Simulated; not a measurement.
We look at the energy of the reaction as written. Reaction: cell B → cell A. A negative value means that the right-hand side lies lower.

Cell A: a sheet of composition Al, 1 atom, square cell of 2.64 Å (7.0 Å²), symmetry P4/mmm, 0.0 Å thick under 16 Å of vacuum, in-plane vectors relaxed; planes from bottom to top: Al; a model cell; spin state with PBE: run without spin, k-point mesh 22×22×1.
```
CELL_PARAMETERS angstrom
      2.63844     0.00000     0.00000
      0.00000     2.63844     0.00000
      0.00000     0.00000    16.00000
ATOMIC_POSITIONS crystal
  Al 0.00000 0.00000 0.50000
```

Cell B: a sheet of composition Al, 1 atom, hexagonal cell of 2.68 Å (6.2 Å²), symmetry P6/mmm, 0.0 Å thick under 16 Å of vacuum, in-plane vectors relaxed; planes from bottom to top: Al; a model cell; spin state with PBE: run without spin, k-point mesh 30×30×1.
```xyz
1
Lattice="2.6835 0.0000 0.0000 -1.3418 2.3240 0.0000 0.0000 0.0000 16.0000" Properties=species:S:1:pos:R:3 pbc="T T T"
Al     0.0000     0.0000     8.0000
```

Plane-wave PAW calculations with the program, its PAW set soft_1, cutoff 420 eV, 500 eV for r2SCAN. The structures are at rest with PBE; other levels are single points on them. Neutral cells; Fermi-Dirac smearing of at most 0.10 eV in the solids, energies taken to zero width. The lattices are those relaxed with PBE, so at other levels the solids can be strained, which adds to the spread. A dispersion term (D3(BJ), or D4 for r2SCAN) was computed beside these levels and is taken off wherever the name lacks it. No zero-point or thermal terms. The cells' k-point meshes differ in density, so the last digit is unsettled. With one atom a cell, both sheets are flat by construction; buckled or otherwise distorted sheets, which need larger cells and may lie lower, weren't tried.

Task: Estimate the value that PBE returns for this input.

Result: 0.27 eV, for cell B → cell A.

Task: What do the other levels give, and how wide is the spread?

Result: 
```json
[
 {"Level": "r2SCAN", "value (eV)": "0.33", "less PBE": "0.06"}
]
```

The two levels differ by 0.06 eV, and both put cell B lower.
